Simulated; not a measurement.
A computed series for LiF: alloy series

Take LiF in the rock salt structure (space group Fm-3m, No. 225; a = 4.068 Å) as the base.

The other end (x = 1) is NaF in the rock salt structure (space group Fm-3m, No. 225): 12.99 Å³/atom, gap 6.09 eV.

Na replaces a fraction x of Li; each row is one arrangement (x, atoms in the cell, starting space group or random), fully relaxed.

The values are results of PBE/PAW, no spin-orbit coupling, not measurements.

```
Na fraction x           volume per atom (Å³/atom)
----------------------  -------------------------
0                                           8.416
0.25 (C2/m, 8 atoms)                        9.739
0.25 (I4/mmm, 8 atoms)                      9.756
0.667 (P-3m1, 6 atoms)                          ?
0.75 (Pm-3m, 8 atoms)                      12.052
0.75 (I4/mmm, 8 atoms)                     11.970
1                                          12.989
```

Problem. Fit V(x) = (1 − x) V(0) + x V(1) − b x(1 − x) with the ends held (b = 0 is Vegard's rule) to the rows shown and predict the withheld row.

Solution. Least squares on the printed values gives b = -0.94 Å³/atom (largest residual of the fit 0.053 Å³/atom); this predicts 11.676 Å³/atom, against 11.466 Å³/atom from the straight line alone. The run gives 11.435 Å³/atom, 0.241 lower than the fit's prediction and closer to the straight line.

Each cell is one ordered arrangement of few atoms, which overstates ordering effects compared with a random alloy. No phonon test of stability was made.
